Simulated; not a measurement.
AgBr with two functionals, biaxial strain −1.88 %, plane normal [110], relaxed out of plane

The parent structure is AgBr in the rock salt structure (space group Fm-3m, No. 225; a = 5.841 Å). Axes: x, y, z lie along the cube axes.

(Cell as relaxed with PBE.)

Levels (PAW): PBE (420 eV, without spin-orbit coupling); r2SCAN (500 eV, scalar-relativistic without spin-orbit coupling).

Each level relaxes its own structure.

```csv
base,PBE,r2SCAN
volume per atom,24.91 Å³,24.20 Å³
lattice parameter a,5.841 Å,5.785 Å
band gap,0.69 eV,1.29 eV
```

Now apply this change: compressive biaxial strain of 1.88 % in the plane normal to [110], as in epitaxy on a mismatched substrate; the out-of-plane cell vector and the atoms relax.

```json
[
 {"quantity": "shift of the gap caused by the change", "PBE": "-0.08 eV", "r2SCAN": "…"},
 {"quantity": "volume per atom", "PBE": "24.62 Å³", "r2SCAN": "…"},
 {"quantity": "band gap", "PBE": "0.60 eV", "r2SCAN": "…"}
]
```

Problem. What does r2SCAN give?

Solution. 
- shift of the gap caused by the change, r2SCAN: -0.09 eV
- volume per atom, r2SCAN: 23.91 Å³
- band gap, r2SCAN: 1.21 eV

PBE's volume per atom lies 0.71 Å³ above r2SCAN's (3.0 %); PBE's band gap lies 0.601 eV below r2SCAN's. Neither level is exact; r2SCAN is the comparison here, not a measurement.

Stability against distortions was not tested.
